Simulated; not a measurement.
Abridged output:

```
Relaxation: its limit of steps is 50 (relax.max_steps)
Pseudopotential: Si, paw, valence charge 4
Pseudopotential: N, paw, valence charge 5
Crystal: 14 atoms, lattice volume = 150.567 Å³
Basis set: ecut = 420 eV, 2943 PW (Γ), exchange–correlation on 108×108×40 points (8 copies of the dense FFT grid, shifted against one another)
Bands: 46, of which v1, the nominal top of the filled ones, is band 32 counted from 1 (31 counted from 0)
Symmetry: 12 space group operations
k-points: 20 of 144
Functional: x = pbe(κ = 0.804, μ = 0.2195149727645171), c = pbe(β = 0.06672455060314922)
SCF iter   1: F=—  HF=-6901.773781 eV  |F-HF|=—  |Δ(HF+E_count)|=         —  Δρ=1.57e-3  dr2=1.38e-3  ethr=1.77e-3  ⟨swp⟩=7.0  Hψ=4827  notcnv=0  defer=15
SCF iter   2: F=—  HF=-6901.776194 eV  |F-HF|=—  |Δ(HF+E_count)|=   2.41e-3  Δρ=8.36e-4  dr2=3.48e-4  ethr=2.16e-6  ⟨swp⟩=2.6  Hψ=1794  notcnv=0  defer=45
SCF 1 converged in 7 iterations: F = -6901.776975 eV  dr2 = 2.48e-8
relax step   1: F+E_penalty+E_count = -6901.77697489 eV  Δ(F+E_penalty+E_count) = +0.000e0 eV  max|allowed force component| = 1.902e-1 eV/Å  Δτ_max = 0.0000 Å  P = -2.531 GPa  Ω = 150.567 Å³  fix = [a, b, gamma]  reactions: a -4.316, b -4.316 GPa  (7 SCF iters, dr2 threshold 1.00e-7 eV, accepted)
[... steps on the carried basis left out ...]
relax step   6: F+E_penalty+E_count = -6901.78033730 eV  Δ(F+E_penalty+E_count) = +1.021e-5 eV  max|allowed force component| = 1.534e-5 eV/Å  Δτ_max = 0.0000 Å  P = -2.721 GPa  Ω = 150.696 Å³  energy of the carried Pulay correction = -3.655e-4 eV  fix = [a, b, gamma]  reactions: a -4.082, b -4.082 GPa  (4 SCF iters, dr2 threshold 3.06e-10 eV, accepted)
Crystal: 14 atoms, lattice volume = 150.696 Å³
SCF iter   1: F=—  HF=-6901.780753 eV  |F-HF|=—  |Δ(HF+E_count)|=         —  Δρ=7.55e-6  dr2=1.28e-8  ethr=1.11e-7  ⟨swp⟩=4.0  Hψ=7649  notcnv=0
SCF iter   2: F=—  HF=-6901.780643 eV  |F-HF|=—  |Δ(HF+E_count)|=   1.10e-4  Δρ=3.81e-6  dr2=3.00e-9  ethr=2.01e-11  ⟨swp⟩=3.1  Hψ=2201  notcnv=0
SCF 7 converged in 5 iterations: F = -6901.780643 eV  dr2 = 2.62e-12
SCF converged after 5 iterations
Free energy (F): -6901.780643 eV
Internal energy: -6901.780643 eV  (E = F + TS)
E sigma→0 (E₀):  -6901.780643 eV
Fermi energy:    10.045400 eV
[...]
--- Stress (GPa, compression-positive) ---
       -4.076245       0.000000       0.000000
       -0.000000      -4.076245       0.000000
        0.000000       0.000000       0.001611
  P = ⅓ Tr σ = -2.7170 GPa (-27.170 kbar)
--- Relaxed structure (6 steps of the walk, 6 accepted, 1 SCFs on fresh bases) ---
  cell:  # Å, volume = 150.6964 Å³
    - [7.722530976091433, 2.886752372991507e-11, -2.4610316781381623e-19]
    - [3.8612654880207167, 6.687908006821853, -1.230515839061115e-19]
    - [-9.290445876921959e-20, -3.183460579726966e-35, 2.9177819654153643]
  atoms:
    - { symbol: Si, position: [0.23045814338691528, 0.5935471981897639, 0.75] }
    - { symbol: Si, position: [0.7695418566130848, 0.4064528018102361, 0.25] }
    - { symbol: Si, position: [0.4064528018102361, 0.8240053415766795, 0.25] }
    - { symbol: Si, position: [0.5935471981897638, 0.17599465842332074, 0.75] }
    - { symbol: Si, position: [0.17599465842332074, 0.2304581433869154, 0.75] }
    - { symbol: Si, position: [0.8240053415766795, 0.7695418566130847, 0.25] }
    - { symbol: N, position: [0.33333333333333337, 0.3333333333333333, 0.75] }
    - { symbol: N, position: [0.6666666666666667, 0.6666666666666666, 0.25] }
    - { symbol: N, position: [0.9690588257595818, 0.7007541807166504, 0.75] }
    - { symbol: N, position: [0.030941174240418395, 0.2992458192833495, 0.25] }
    - { symbol: N, position: [0.29924581928334965, 0.6698130064762321, 0.25] }
    - { symbol: N, position: [0.7007541807166506, 0.3301869935237678, 0.75] }
    - { symbol: N, position: [0.3301869935237679, 0.9690588257595817, 0.75] }
    - { symbol: N, position: [0.6698130064762322, 0.030941174240418288, 0.25] }
```

Task: What was computed, and what are the main results?

Result: Si3N4, 14 atoms in the cell, with the program, PBE, PAW, cutoff 420 eV, no spin-orbit coupling. The last SCF converged to F = -6901.780643 eV, or -492.9843 eV per atom, at a pressure of -2.72 GPa. The total energy compares only with runs of the same code, potentials and settings.

The cells carry an imposed strain or load. Whether these cells are dynamically stable was not tested. The cell was made from Si₃N₄ (space group P6_3/m, No. 176) by this change: biaxial strain +0.77 %, plane normal [001], relaxed out of plane.

Keys are those of the program.
